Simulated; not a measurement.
Starting structure for the (11-20) surface of hcp Os in its 1x1 cell, outermost plane spacing 1.38 Å in the ideal cut.

```
CELL_PARAMETERS angstrom
      4.34649     0.00000     0.00000
      0.00000     4.77047     0.00000
      0.00000     0.00000    26.00000
ATOMIC_POSITIONS crystal
  Os 0.25000 0.83333 0.31462
  Os 0.75000 0.16667 0.31462
  Os 0.25000 0.33333 0.36758
  Os 0.75000 0.66667 0.36758
  Os 0.25000 0.83333 0.42055
  Os 0.75000 0.16667 0.42055
  Os 0.25000 0.33333 0.47352
  Os 0.75000 0.66667 0.47352
  Os 0.25000 0.83333 0.52648
  Os 0.75000 0.16667 0.52648
  Os 0.25000 0.33333 0.57945
  Os 0.75000 0.66667 0.57945
  Os 0.25000 0.83333 0.63241
  Os 0.75000 0.16667 0.63241
  Os 0.25000 0.33333 0.68538
  Os 0.75000 0.66667 0.68538
```

The numbers are results of PBE (plane waves to 420 eV, PAW), not measurements.

Set-up: 16 atoms, 9.6 Å thick at the start (thin: gaps and levels are the slab's own); mesh 9x8x1; 0.1 eV smearing; dipole correction on; all atoms relaxed; symmetry of the start imposed; no spin, no spin-orbit, no U.

**Question.** Which atoms move most when this structure relaxes, how far, and what energy is gained?

**Answer.** the energy falls by 0.51 eV. Moves over a fifth of the largest (Å, atoms counted from 1):

| atom | Δx | Δy | Δz |
|---|---|---|---|
| Os1 | 0.00 | 0.12 | 0.12 |
| Os2 | 0.00 | -0.12 | 0.12 |
| Os15 | 0.00 | 0.12 | -0.12 |
| Os16 | 0.00 | -0.12 | -0.12 |
| Os3 | 0.00 | 0.08 | -0.01 |
| Os4 | 0.00 | -0.08 | -0.01 |
| Os13 | 0.00 | 0.08 | 0.01 |
| Os14 | 0.00 | -0.08 | 0.01 |

Path of the relaxation:

| step | E − E_final (eV) | largest force component (eV/Å) |
|---|---|---|
| 1 | 0.506 | 1.184 |
| 2 | 0.296 | 1.288 |
| 3 | 0.038 | 0.306 |
| 4 | 0.012 | 0.157 |
| 5 | 0.000 | 0.033 |
| 6 | 0.000 | 0.008 |
